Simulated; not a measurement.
We consider BaF2 (P6₃/mmc, No. 194, 6 atoms in the cell; start mp-8644; a measured phase of this formula has another space group), described by G0W0@PBEsol (unnamed code hard PAW, contour deformation, complete-basis limit).

Run with largest k mesh 6×6×4 (not extrapolated in the mesh).

Cell (relaxed with PBEsol):

```cif
data_Ba2F4
_chemical_formula_sum 'Ba2 F4'
_space_group_name_H-M_alt 'P 1'
_space_group_IT_number 1
_cell_length_a 4.35727
_cell_length_b 4.35727
_cell_length_c 5.99577
_cell_angle_alpha 90.000
_cell_angle_beta 90.000
_cell_angle_gamma 120.000
loop_
_space_group_symop_operation_xyz
  'x, y, z'
loop_
_atom_site_label
_atom_site_type_symbol
_atom_site_fract_x
_atom_site_fract_y
_atom_site_fract_z
_atom_site_occupancy
Ba1 Ba 0.33333 0.66667 0.25000 1
Ba2 Ba 0.66667 0.33333 0.75000 1
F1 F 0.00000 0.00000 0.50000 1
F2 F 0.00000 0.00000 0.00000 1
F3 F 0.66667 0.33333 0.25000 1
F4 F 0.33333 0.66667 0.75000 1
```

Question: What does this level give for the band gap?

Answer: 
* **band gap**: 9.56 eV

Note: the gap holds a correction of +0.54 eV to the complete basis.

Spin–orbit coupling is not included.

Computed values are for the static lattice.

A start named mp-… is a Materials Project structure, which need not be a measured phase.
